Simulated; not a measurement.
A. rock salt LiBr
B. rock salt AgCl
C. SiC (wurtzite, P6_3mc)
D. zinc blende CuI

Unless called populations, κ holds the coherence term between modes besides the Boltzmann populations.

Task: Rank these crystals by direction-averaged lattice thermal conductivity at 300 K, highest first (the linearised phonon Boltzmann equation (three-phonon plus isotope scattering), PBEsol density-functional theory (plane waves, PAW)).

Result: C (440 W/(m K)), D (12 W/(m K)), A (2.9 W/(m K)), B (0.69 W/(m K))

 Spin-orbit coupling is not included.

Four-phonon, boundary and defect scattering are left out; adding them would lower the computed value.

The PAW data sets were generated under PBE and serve the other functionals too.

The program is an electronic-structure code.
